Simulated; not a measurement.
Consider this model of liquid or glassy (it is in mid-quench) zirconia (Zr₃₀O₆₀). The frame is taken from the quench, at a set temperature of 1485 K (mean kinetic temperature of the ramp that ends there 1720 K), run with the CHGNet potential and a short-range wall. O atoms were pushed apart under 1.9 Å during the dynamics, to hinder bonds among them. The volume is set by the preparation, not predicted. It is a model cell: composition and starting density were chosen by hand, and all elements were melted together. The stretch lasted under a few ps.

```yaml
crystal:
  lattice:
    - [10.52895, 0.00000, 0.00000]
    - [0.00000, 10.52895, 0.00000]
    - [0.00000, 0.00000, 10.52895]
  atoms:
    - { symbol: Zr, position: [0.43605, 0.11008, 0.03446] }
    - { symbol: Zr, position: [0.44155, 0.10837, 0.41417] }
    - { symbol: Zr, position: [0.90325, 0.72698, 0.04640] }
    - { symbol: Zr, position: [0.18737, 0.88755, 0.93043] }
    - { symbol: Zr, position: [0.24619, 0.59234, 0.05596] }
    - { symbol: Zr, position: [0.24687, 0.79422, 0.61319] }
    - { symbol: Zr, position: [0.44974, 0.09127, 0.71284] }
    - { symbol: Zr, position: [0.36371, 0.81677, 0.18501] }
    - { symbol: Zr, position: [0.94056, 0.07449, 0.04833] }
    - { symbol: Zr, position: [0.56278, 0.44470, 0.92800] }
    - { symbol: Zr, position: [0.18013, 0.32282, 0.21987] }
    - { symbol: Zr, position: [0.00741, 0.63078, 0.75046] }
    - { symbol: Zr, position: [0.86298, 0.42576, 0.04626] }
    - { symbol: Zr, position: [0.85784, 0.20792, 0.79507] }
    - { symbol: Zr, position: [0.38692, 0.54305, 0.35207] }
    - { symbol: Zr, position: [0.86158, 0.26564, 0.43775] }
    - { symbol: Zr, position: [0.12319, 0.02213, 0.34464] }
    - { symbol: Zr, position: [0.70361, 0.62272, 0.29146] }
    - { symbol: Zr, position: [0.55115, 0.82289, 0.92044] }
    - { symbol: Zr, position: [0.01041, 0.54902, 0.43525] }
    - { symbol: Zr, position: [0.65112, 0.29623, 0.21410] }
    - { symbol: Zr, position: [0.07758, 0.03376, 0.68295] }
    - { symbol: Zr, position: [0.79603, 0.88141, 0.76163] }
    - { symbol: Zr, position: [0.88008, 0.83174, 0.49987] }
    - { symbol: Zr, position: [0.36786, 0.54915, 0.73731] }
    - { symbol: Zr, position: [0.17551, 0.26939, 0.88474] }
    - { symbol: Zr, position: [0.69706, 0.96963, 0.24198] }
    - { symbol: Zr, position: [0.54764, 0.80074, 0.52538] }
    - { symbol: Zr, position: [0.18082, 0.31333, 0.56287] }
    - { symbol: Zr, position: [0.59477, 0.37777, 0.56473] }
    - { symbol: O, position: [0.00288, 0.85900, 0.76815] }
    - { symbol: O, position: [0.40213, 0.42141, 0.55010] }
    - { symbol: O, position: [0.03094, 0.23364, 0.69884] }
    - { symbol: O, position: [0.85249, 0.65966, 0.40473] }
    - { symbol: O, position: [0.69886, 0.90276, 0.45685] }
    - { symbol: O, position: [0.93183, 0.93927, 0.35973] }
    - { symbol: O, position: [0.77375, 0.79968, 0.23028] }
    - { symbol: O, position: [0.05308, 0.10925, 0.19322] }
    - { symbol: O, position: [0.20559, 0.49990, 0.41002] }
    - { symbol: O, position: [0.29681, 0.17075, 0.61418] }
    - { symbol: O, position: [0.74879, 0.36551, 0.89753] }
    - { symbol: O, position: [0.67844, 0.47980, 0.12093] }
    - { symbol: O, position: [0.43747, 0.97612, 0.55769] }
    - { symbol: O, position: [0.56075, 0.92746, 0.09231] }
    - { symbol: O, position: [0.27391, 0.98011, 0.04337] }
    - { symbol: O, position: [0.53550, 0.39815, 0.32416] }
    - { symbol: O, position: [0.83619, 0.71406, 0.66918] }
    - { symbol: O, position: [0.33826, 0.17458, 0.86066] }
    - { symbol: O, position: [0.16563, 0.93954, 0.52649] }
    - { symbol: O, position: [0.79737, 0.05400, 0.88233] }
    - { symbol: O, position: [0.04291, 0.16228, 0.48345] }
    - { symbol: O, position: [0.13912, 0.43638, 0.00339] }
    - { symbol: O, position: [0.25868, 0.95177, 0.73623] }
    - { symbol: O, position: [0.87999, 0.58878, 0.16759] }
    - { symbol: O, position: [0.47987, 0.64458, 0.20467] }
    - { symbol: O, position: [0.59189, 0.63598, 0.43942] }
    - { symbol: O, position: [0.51886, 0.83478, 0.30390] }
    - { symbol: O, position: [0.35615, 0.48637, 0.92440] }
    - { symbol: O, position: [0.00578, 0.46448, 0.60048] }
    - { symbol: O, position: [0.54484, 0.44274, 0.73681] }
    - { symbol: O, position: [0.01212, 0.88586, 0.02706] }
    - { symbol: O, position: [0.34655, 0.76988, 0.98974] }
    - { symbol: O, position: [0.09351, 0.68514, 0.01822] }
    - { symbol: O, position: [0.23903, 0.22214, 0.06189] }
    - { symbol: O, position: [0.29978, 0.95569, 0.29682] }
    - { symbol: O, position: [0.25767, 0.19707, 0.37894] }
    - { symbol: O, position: [0.48233, 0.99722, 0.87597] }
    - { symbol: O, position: [0.71750, 0.16468, 0.36162] }
    - { symbol: O, position: [0.56043, 0.25647, 0.04214] }
    - { symbol: O, position: [0.06679, 0.08859, 0.87370] }
    - { symbol: O, position: [0.19697, 0.66546, 0.75677] }
    - { symbol: O, position: [0.41644, 0.74623, 0.71267] }
    - { symbol: O, position: [0.07548, 0.70728, 0.53685] }
    - { symbol: O, position: [0.49510, 0.13218, 0.22439] }
    - { symbol: O, position: [0.04575, 0.36951, 0.36375] }
    - { symbol: O, position: [0.95490, 0.25213, 0.97224] }
    - { symbol: O, position: [0.23190, 0.69407, 0.24335] }
    - { symbol: O, position: [0.87388, 0.00143, 0.62416] }
    - { symbol: O, position: [0.92821, 0.55891, 0.91041] }
    - { symbol: O, position: [0.75731, 0.24749, 0.61236] }
    - { symbol: O, position: [0.76868, 0.08258, 0.11291] }
    - { symbol: O, position: [0.31332, 0.45984, 0.18104] }
    - { symbol: O, position: [0.59794, 0.63653, 0.89948] }
    - { symbol: O, position: [0.84378, 0.33878, 0.22086] }
    - { symbol: O, position: [0.74983, 0.44724, 0.43596] }
    - { symbol: O, position: [0.60048, 0.83153, 0.72132] }
    - { symbol: O, position: [0.21367, 0.39813, 0.72789] }
    - { symbol: O, position: [0.36896, 0.72944, 0.47074] }
    - { symbol: O, position: [0.76523, 0.78439, 0.93766] }
    - { symbol: O, position: [0.55963, 0.18063, 0.56318] }
```

Calculation: PBE, scalar-relativistic without spin-orbit coupling (plane waves to 420 eV, PAW). Sampling: the zone centre alone; Fermi-Dirac width 0.1 eV; no spin polarisation.

Problem. What static pressure (without the ions' kinetic part) does the frame have on this sampling and cutoff?

Solution. -2.00 GPa

Problem. Give the DFT forces beside those of the CHGNet potential, and the mean absolute difference of the components.

Solution. 
```tsv
atom	Fx	Fy	Fz	Fx CHGNet	Fy CHGNet	Fz CHGNet
Zr1	-1.00	-0.26	0.51	-1.08	-0.31	0.10
Zr2	-1.79	-0.31	-0.91	-1.74	0.31	-0.68
Zr3	0.84	0.01	0.85	0.44	-0.33	0.97
Zr4	-2.11	-2.38	-2.30	-2.83	-2.62	-3.12
Zr5	0.37	-1.03	0.26	0.00	-1.14	0.23
Zr6	1.40	-0.43	-1.97	1.23	-0.53	-1.87
Zr7	-2.78	-0.28	-1.30	-2.07	0.33	-0.88
Zr8	2.55	0.29	2.92	1.69	0.56	1.96
Zr9	0.91	-1.02	-0.45	0.72	-0.96	-0.77
Zr10	1.91	1.95	2.32	1.98	1.47	1.96
Zr11	1.25	-0.18	-0.35	0.54	-0.09	-0.11
Zr12	-1.25	-0.33	-1.75	-1.39	-0.32	-1.36
Zr13	0.45	0.31	0.23	0.52	0.25	0.26
Zr14	-0.97	1.90	-0.98	-1.24	1.81	-1.01
Zr15	0.42	1.76	-0.24	0.42	1.18	0.46
Zr16	-0.11	0.20	-0.14	-0.03	0.52	0.10
Zr17	-0.21	0.30	1.95	-0.18	0.18	2.08
Zr18	-0.89	-0.65	-1.90	-0.23	-1.18	-2.14
Zr19	-0.19	-2.73	0.20	0.32	-2.67	-0.12
Zr20	0.97	0.32	0.12	0.48	0.71	-0.28
Zr21	-1.19	-0.22	0.51	-0.64	-0.19	0.23
Zr22	0.00	0.15	-2.47	-0.10	0.53	-2.51
Zr23	-0.33	-0.14	1.29	-0.63	-0.07	1.14
Zr24	0.35	0.30	-2.52	0.16	0.00	-1.71
Zr25	-0.49	-0.30	-0.48	-0.51	-0.61	-0.60
Zr26	-0.88	1.63	1.16	-1.47	1.44	0.68
Zr27	-2.43	-2.14	2.23	-2.06	-1.36	2.00
Zr28	-1.50	0.14	-0.73	-1.30	0.02	-0.06
Zr29	-0.46	0.14	-2.23	-0.88	0.03	-2.18
Zr30	1.10	-0.19	-2.68	1.18	-0.58	-2.48
O31	1.45	-0.99	0.47	1.38	-0.91	0.60
O32	0.04	1.12	-0.08	-0.28	1.11	-0.23
O33	0.20	-0.03	1.25	0.27	-0.13	1.22
O34	1.25	0.92	1.10	1.20	0.81	1.17
O35	0.57	-0.78	0.67	0.17	-0.28	0.32
O36	2.00	0.50	-0.43	1.88	0.73	-0.76
O37	-0.08	-0.27	-2.35	-0.05	-0.24	-2.22
O38	0.31	1.24	0.51	0.40	1.34	0.46
O39	1.25	-0.06	0.83	1.04	-0.16	0.54
O40	-0.13	0.24	0.41	-0.22	0.12	0.35
O41	-0.14	-0.83	-0.90	-0.23	-0.70	-0.96
O42	-0.81	-0.79	-1.21	-1.03	-0.52	-1.19
O43	0.21	-0.92	-0.77	0.36	-1.36	-1.18
O44	-0.73	0.00	-1.47	-0.52	0.20	-1.00
O45	1.56	1.78	2.36	2.02	2.11	3.01
O46	-0.63	-0.47	1.00	-0.88	-0.26	1.04
O47	0.76	0.12	0.29	0.64	-0.39	0.23
O48	1.49	0.75	-0.62	1.21	0.81	-0.43
O49	-1.93	1.22	-0.83	-1.72	1.35	-1.05
O50	0.31	-0.09	-1.76	0.44	-0.42	-1.60
O51	-0.59	-0.48	-0.03	-0.72	-0.38	-0.15
O52	-1.38	-1.18	0.92	-1.32	-1.24	0.72
O53	-0.95	-0.40	2.52	-0.88	-0.27	2.65
O54	0.74	-0.94	0.21	0.80	-0.99	0.44
O55	-0.37	-0.89	-0.15	0.14	-0.50	-0.20
O56	-0.49	-1.04	1.63	-0.77	-0.99	1.64
O57	1.39	3.01	1.81	1.10	1.90	1.22
O58	2.48	0.28	-1.92	2.80	0.48	-1.66
O59	-0.43	0.98	0.82	-0.54	0.84	0.94
O60	0.18	-0.22	0.68	0.10	0.08	0.62
O61	-0.85	2.91	0.80	-0.20	2.69	0.63
O62	0.45	-1.33	-0.92	0.62	-1.01	-1.17
O63	0.59	0.90	-1.24	0.63	1.28	-1.24
O64	0.77	0.24	1.68	1.07	-0.04	1.88
O65	-1.19	1.75	1.10	-0.76	1.70	1.17
O66	0.63	0.90	-1.77	0.69	0.76	-1.76
O67	0.82	0.77	-0.33	0.83	0.38	-0.11
O68	0.19	-0.06	-0.78	0.31	-0.37	-0.91
O69	-0.49	1.45	-1.70	-0.34	1.62	-1.51
O70	1.29	-1.46	0.17	1.35	-1.46	0.39
O71	-0.46	-0.75	0.58	-0.42	-0.68	0.99
O72	-1.50	-3.10	-0.31	-1.25	-2.71	-0.05
O73	-0.95	-0.07	0.35	-0.91	0.12	0.38
O74	0.51	-0.18	2.00	0.35	-0.34	2.09
O75	-1.97	-1.45	-0.86	-1.54	-1.78	-0.82
O76	-0.32	1.59	-0.27	-0.16	1.73	-0.33
O77	0.46	-0.36	-1.55	0.47	-0.49	-1.16
O78	0.65	-0.30	1.00	0.58	-0.14	0.87
O79	-0.58	1.00	-0.91	-0.47	0.99	-1.07
O80	2.18	1.61	1.27	2.53	1.69	1.00
O81	-0.08	0.40	1.02	-0.40	0.72	1.24
O82	-0.91	-2.07	1.58	-0.31	-1.74	1.77
O83	-2.01	-2.44	0.71	-2.10	-2.51	0.82
O84	0.23	-1.43	-0.26	0.20	-1.75	0.23
O85	0.61	-2.41	0.83	0.66	-2.07	1.05
O86	4.08	2.54	0.62	3.66	2.24	0.33
O87	0.92	0.72	1.26	1.15	0.85	1.23
O88	-1.15	-0.88	0.82	-0.89	-0.81	0.57
O89	-0.65	2.15	-1.12	-0.72	2.08	-1.08
O90	-2.72	0.81	0.11	-2.66	0.58	-0.27
```
(forces in eV/Å)
Mean absolute difference 0.228 eV/Å against an r.m.s. DFT component of 1.24 eV/Å.
